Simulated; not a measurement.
The structure below was relaxed with r2SCAN+rVV10, scalar-relativistic without spin-orbit coupling.

Space group R3m, hexagonal axes (No. 160); a = b = 2.5002 Å, c = 9.7595 Å, α = β = 90.00°, γ = 120.00°

```
atom  site  symmetry       x       y       z
----  ----  --------  ------  ------  ------
N       3a        3m  0.0000  0.0000  0.9997
B       3a        3m  0.0000  0.0000  0.6667
```

Q: Write out a cell with all atoms.

A: 
```cif
data_B3N3
_chemical_formula_sum 'N3 B3'
_space_group_name_H-M_alt 'P 1'
_space_group_IT_number 1
_cell_length_a 2.50025
_cell_length_b 2.50025
_cell_length_c 9.75950
_cell_angle_alpha 90.000
_cell_angle_beta 90.000
_cell_angle_gamma 120.000
loop_
_space_group_symop_operation_xyz
  'x, y, z'
loop_
_atom_site_label
_atom_site_type_symbol
_atom_site_fract_x
_atom_site_fract_y
_atom_site_fract_z
_atom_site_occupancy
N1 N 0.66667 0.33333 0.33304 1
B1 B 0.33333 0.66667 0.33333 1
N2 N 0.33333 0.66667 0.66637 1
B2 B 0.00000 0.00000 0.66666 1
N3 N 0.00000 0.00000 0.99971 1
B3 B 0.66667 0.33333 0.00000 1
```
This is the conventional cell.

No symmetry-breaking start was tried, so stability is untested.
